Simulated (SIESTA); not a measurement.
SIESTA run on the (001) slab of CsPbF3 (cut from a parent of space group no. 221; 10 atoms in the cell): self-consistent single point.

Level of theory: GGA PBE, numerical atomic orbitals DZP, PseudoDojo PBE standard norm-conserving potentials (rewritten from UPF to PSML) (SIESTA 5.4.2).

```
CsPbF3
1.0
    4.77480     0.00000     0.00000
    0.00000     4.77480     0.00000
    0.00000     0.00000    23.16220
Cs Pb F
2 2 6
Direct
  0.50000   0.50000   0.34539
  0.50000   0.50000   0.55154
  0.00000   0.00000   0.44846
  0.00000   0.00000   0.65461
  0.50000   0.00000   0.44846
  0.00000   0.50000   0.44846
  0.00000   0.00000   0.34539
  0.50000   0.00000   0.65461
  0.00000   0.50000   0.65461
  0.00000   0.00000   0.55154
```

Reference input (self-consistent single point, DFT, GGA PBE, numerical atomic orbitals DZP, PseudoDojo PBE standard norm-conserving potentials (rewritten from UPF to PSML)): XC.functional = GGA; XC.authors = PBE; potentials = PseudoDojo PBE standard; PAO.BasisSize = DZP; PAO.EnergyShift = 0.01 Ry; MeshCutoff = 300 Ry; kgrid.MonkhorstPack = 5 5 1; OccupationFunction = FD; ElectronicTemperature = 1160.45 K; MaxSCFIterations = 150; SCF.Mixer.Method = Broyden; SCF.Mixer.Weight = 0.25. This run's input differs from it in these lines:

```diff
@@ -35,3 +35,3 @@
 PAO.EnergyShift              0.01 Ry
-MeshCutoff                   300 Ry
+MeshCutoff                   150 Ry
 %block kgrid.MonkhorstPack
```

Output (repeated stretches shortened):

```
        iscf     Eharris(eV)        E_KS(eV)     FreeEng(eV)     dDmax    Ef(eV) dHmax(eV)
   scf:    1    -9110.263626    -9099.618002    -9099.618002  0.638729 -3.915155  9.419099
   scf:    2    -9106.611329    -9103.788122    -9103.788122  0.170475 -3.459203  3.006932
   scf:    3    -9104.564695    -9104.385320    -9104.385320  0.072196 -3.252778  0.758658
   scf:    4    -9104.472903    -9104.450890    -9104.450892  0.052979 -3.350351  0.735020
   scf:    5    -9104.464732    -9104.460682    -9104.460683  0.010588 -3.308525  0.174424
   [... 5 lines left out ...]
   scf:   11    -9104.461504    -9104.461504    -9104.461505  0.000033 -3.268546  0.000561
   scf:   12    -9104.461504    -9104.461504    -9104.461505  0.000020 -3.268523  0.000351
   scf:   13    -9104.461504    -9104.461504    -9104.461505  0.000014 -3.268508  0.000230
   scf:   14    -9104.461504    -9104.461504    -9104.461505  0.000009 -3.268501  0.000152
SCF Convergence by DM+H criterion
max |DM_out - DM_in|         :     0.0000093249
max |H_out - H_in|      (eV) :     0.0001521282
SCF cycle converged after 14 iterations

Using DM_out to compute the final energy and forces

siesta: E_KS(eV) =            -9104.4615

siesta: E_KS - E_eggbox =     -9104.4615

siesta: Atomic forces (eV/Ang):
     1    0.000000    0.000000    0.296999
     2    0.000000   -0.000000    0.151706
     3    0.000000   -0.000000   -0.589843
     4    0.000000   -0.000000    0.165477
     5    0.000000   -0.000000   -0.059682
     6   -0.000000    0.000000   -0.059682
     7   -0.000000   -0.000000   -0.027243
     8    0.000000   -0.000000   -0.356276
     9   -0.000000    0.000000   -0.356276
    10   -0.000000   -0.000000    0.851076
   Tot    0.000000   -0.000000    0.016255
   Max    0.851076
   [... lines left out ...]
siesta: FreeEng =     -9104.461505
siesta: Cell volume =        528.068397 Ang**3
siesta:          -0.98991102         -0.09444175  kBar
   [... lines left out ...]
     3     0.258128   13.741872  Pb
     4     0.511442   13.488558  Pb
     5    -0.337566    7.337566  F
     6    -0.337566    7.337566  F
     7    -0.418109    7.418109  F
     8    -0.323670    7.323670  F
     9    -0.323670    7.323670  F
    10    -0.339782    7.339782  F
 Total     0.000000

siesta: Electric dipole (a.u.)  =   -0.000000   -0.000000   -1.045867
siesta: Electric dipole (Debye) =   -0.000000   -0.000000   -2.658329
```

The run converged in 14 iterations. Against the reference run the free energy falls by 1.8 meV/atom, the largest force hardly changes (0.843 to 0.851 eV/Å) and the gap on the mesh hardly changes (2.548 to 2.547 eV).

The starting cell comes from a database of published, mostly measured structures (it also holds non-ambient and calculated ones), without a prior relaxation at this level. The slab is cut from that crystal, and its faces are unrelaxed. Spin-orbit coupling is off. Spin polarisation is off, though cut faces can carry moments; a gap of a slab can lie between surface states. Values carry the incompleteness of an atom-centred basis. The basis of the alkali or alkaline-earth atoms may lack their empty d shell, which can raise the gap.
